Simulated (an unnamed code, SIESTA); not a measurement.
An unnamed-code input for a self-consistent single point of PdRh (R-3m, 2 atoms in the cell) (DFT, PBEsol, plane waves, PAW files made with PBE):

Unnamed-code input:
```yaml
crystal:
  lattice:
    - [1.356596, 0.783231, 4.421525]
    - [-1.356596, 0.783231, 4.421525]
    - [0.000000, -1.566462, 4.421525]
  atoms:
    - { symbol: Pd, position: [0.000000, 0.000000, 0.000000] }
    - { symbol: Rh, position: [0.500000, 0.500000, 0.500000] }
basis:
  ecutwfc: 420.0
kpoints:
  mp_grid: { grid: [14, 14, 14] }
hamiltonian:
  xc: pbesol
  pseudopotentials: { paw: { folder: ./paw }, kind: paw }
scf:
  occupations: { method: gaussian, width: 0.05 }
output:
  forces: true
  eigenvalues: true
  stress: true
```

Give the SIESTA input for the same structure, mesh, smearing and functional.

This is the input that was run; spellings and numerical settings could be chosen otherwise.

```
# files in the folder: Pd.psml Rh.psml (PseudoDojo PBEsol standard)
SystemName  PdRh
SystemLabel siesta

NumberOfAtoms                2
NumberOfSpecies              2
%block ChemicalSpeciesLabel
  1 46 Pd
  2 45 Rh
%endblock ChemicalSpeciesLabel
LatticeConstant              1.0 Bohr
%block LatticeVectors
     2.563594902    1.480092082    8.355471303
    -2.563594902    1.480092082    8.355471303
     0.000000000   -2.960184165    8.355471303
%endblock LatticeVectors
AtomicCoordinatesFormat      ScaledCartesian
%block AtomicCoordinatesAndAtomicSpecies
     0.000000000    0.000000000    0.000000000  1
     0.000000000    0.000000000   12.533206955  2
%endblock AtomicCoordinatesAndAtomicSpecies

XC.functional                GGA
XC.authors                   PBEsol
PAO.BasisSize                DZP
PAO.EnergyShift              0.005 Ry
MeshCutoff                   300 Ry
%block kgrid.MonkhorstPack
   14   0   0  0.0
    0  14   0  0.0
    0   0  14  0.0
%endblock kgrid.MonkhorstPack
OccupationFunction           MP
OccupationMPOrder            0
ElectronicTemperature        50.0 meV

MaxSCFIterations             150
SCF.Mixer.Method             Broyden
SCF.Mixer.Weight             0.25
SCF.Mixer.History            6
SCF.DM.Tolerance             1.0E-04
Diag.ParallelOverK           true
WriteForces                  true
```

Basis settings and potentials, where a program has them, do not carry over. This input uses DFT, GGA PBEsol, numerical atomic orbitals DZP, PseudoDojo PBEsol standard norm-conserving potentials (rewritten from UPF to PSML). Both were run: pressure -1.53 GPa in the unnamed code and 0.45 in SIESTA. The unnamed code's pressure is the one without its finite-basis correction.

On SIESTA: the starting cell comes from a database of computed structures (which also holds hypothetical and non-ambient phases and stackings), without a prior relaxation at this level. Its lattice was rescaled by a random factor within 2.5 % of one. Spin polarisation is off. Values carry the incompleteness of an atom-centred basis.

On the unnamed code: the starting cell comes from a database of computed structures (which also holds hypothetical and non-ambient phases and stackings), without a prior relaxation at this level. Its lattice was rescaled by a random factor within 2.5 % of one. Spin polarisation is off.
